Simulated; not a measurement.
```xyz
24
Lattice="4.6772 0.0000 0.0000 -2.3386 4.0506 0.0000 0.0000 0.0000 45.9242" Properties=species:S:1:pos:R:3 pbc="T T T"
Cd     0.0000     0.0000     0.0033
Te     0.0000     0.0000     2.8742
Cd     0.0000     5.4008     3.8312
Te     0.0000     5.4008     6.6963
Cd     0.0000     2.7004     7.6527
Te     0.0000     2.7004    10.5183
Cd     0.0000     0.0000    11.4788
Te     0.0000     0.0000    14.3503
Cd     0.0000     2.7004    15.3113
Te     0.0000     2.7004    18.1823
Cd     0.0000     0.0000    19.1392
Te     0.0000     0.0000    22.0044
Cd     0.0000     5.4008    22.9608
Te     0.0000     5.4008    25.8264
Cd     0.0000     2.7004    26.7869
Te     0.0000     2.7004    29.6584
Cd     0.0000     5.4008    30.6194
Te     0.0000     5.4008    33.4904
Cd     0.0000     2.7004    34.4473
Te     0.0000     2.7004    37.3125
Cd     0.0000     0.0000    38.2688
Te     0.0000     0.0000    41.1345
Cd     0.0000     5.4008    42.0949
Te     0.0000     5.4008    44.9664
```

These are PBE (plane waves to 420 eV, PAW) values and carry that method's errors. Scalar-relativistic, without spin–orbit coupling; with elements this heavy it can move edges by tenths of an eV. Its k-point mesh 9×9×1, Fermi–Dirac width 0.01 eV.

### Question
Which polytype is this, and how does it compare with the cubic form?

### Answer
CdTe 12R (hcch), stacking ACBABACBCBAC, hexagonality 50 %, space group R3m (a stacking that need not occur in nature); +1.9 meV/atom against 3C, layer spacing over a = 0.8182 (ideal 0.8165), PBE gap 0.60 eV.
